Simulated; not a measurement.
Defect calculation: Nb interstitial in metastable Nb2O5 (C2/c)

Computed with PBE, PAW (plane waves to 420 eV). Cell: 112 sites, 1×2×2 repeats of a cell of 28 atoms; final energies on a 2×2×2 shifted mesh. Site at the start: void with 4O nearest. Energies of charged states are corrected for periodic images (point charge plus alignment at distant sites). Dielectric constants: PBE linear response of the host. Finite-size and sampling errors can reach tenths of an eV here.  Spin–orbit coupling is left out. Each state is the lowest found from its start.

Formation energies E_f are given with the Fermi level at the valence-band maximum. Chemical conditions: Nb-rich (Δμ(Nb) = 0.00 eV; only phases computed here count, gases as isolated molecules at 0 K); O-rich (Δμ(Nb) = -9.27 eV; only phases computed here count, gases as isolated molecules at 0 K). Reference phases: Nb: bcc Nb.

The name describes the start; the neighbours show where the atoms ended.

Charges with a result: +5, +4, +3, +2. Others weren't obtained, and one of them could lie lower, also by skipping a charge.

| charge | moment (μB) | largest move off a lattice site (Å) | neighbours of the last Nb atom of the defect at the end (Å) | image correction with alignment (eV) | E_f, Nb-rich (eV) | E_f, O-rich (eV) |
|---|---|---|---|---|---|---|
| +5 | not spin-polarised | 0.34 | O 1.89, O 1.90, O 1.94, O 2.00, O 2.13, O 2.17 | 2.24 | -11.69 | -2.43 |
| +4* | quenched | 0.33 | O 1.89, O 1.91, O 1.94, O 1.99, O 2.14, O 2.17 | – | – | – |
| +3* | not spin-polarised | 0.32 | O 1.89, O 1.92, O 1.95, O 2.00, O 2.15, O 2.16 | – | – | – |
| +2* | quenched | 0.31 | O 1.90, O 1.93, O 1.95, O 2.01, O 2.15, O 2.15 | – | – | – |

* At this level the carrier isn't localised at the defect: at charge +4 electrons occupy the conduction band; at charge +3 electrons occupy the conduction band; at charge +2 electrons occupy the conduction band. Such a state is shallow or no state of the defect, and this cell gives it no level.

Starting moments that weren't kept: charge +4 began with 1 μB and ended with 0.0; charge +2 began with 1 μB and ended with 0.0.

No other site or start that was run ended lower by more than 0.1 eV.

Flagged in the runs: a host whose relaxation on this sampling wasn't shown to rest, a strain field that reaches the edge of the cell.
